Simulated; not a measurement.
## SnO2 under a change: biaxial strain +1.36 %, plane normal [001], relaxed out of plane

Base system: SnO$_{2}$ in the rutile structure (space group P4_2/mnm, No. 136; a = 4.7585 Å, c = 3.2001 Å). Axes: x, y, z lie along a, b, c of the conventional cell.

Perturbation: biaxial strain +1.36 %, plane normal [001], relaxed out of plane (Cartesian); in-plane vectors clamped, the third vector and the atoms free.

Computed with an electronic-structure code, r2SCAN, PAW, cutoff 500 eV, no spin-orbit coupling, earlier PAW set. Settings: 7×7×10 k-points, 0.05 eV Fermi–Dirac smearing.

The volume per atom increases by 0.22 Å³ (12.08 Å³ → 12.30 Å³) and the space group is still P4_2/mnm (No. 136). The shortest interatomic distance rises by 0.66 pm to 206.5 pm and the pressure (mean of the normal stresses, compression positive) goes from zero to -2.77 GPa. The band gap decreases by 0.13 eV to 1.66 eV and the gap character is still direct at Γ. The width of the top valence band shrinks by 0.02 eV (1.26 eV → 1.24 eV) and the electron mass (principal values) becomes 0.19, 0.23, 0.23 mₑ (at Γ) (base: 0.20, 0.23, 0.23 mₑ (at Γ)). The valence-band top at Γ (three highest levels, from the VBM) changes from 0.00, -0.77, -0.77 eV to 0.00, -0.78, -0.78 eV and the out-of-plane strain is -0.89 %. The ratio −ε⊥/ε∥ amounts to 0.66 and the mean in-plane stress (compression positive) amounts to -4.2 GPa.

Effective masses come from finite differences of ±0.01 Å⁻¹. Whether these cells are dynamically stable was not tested.
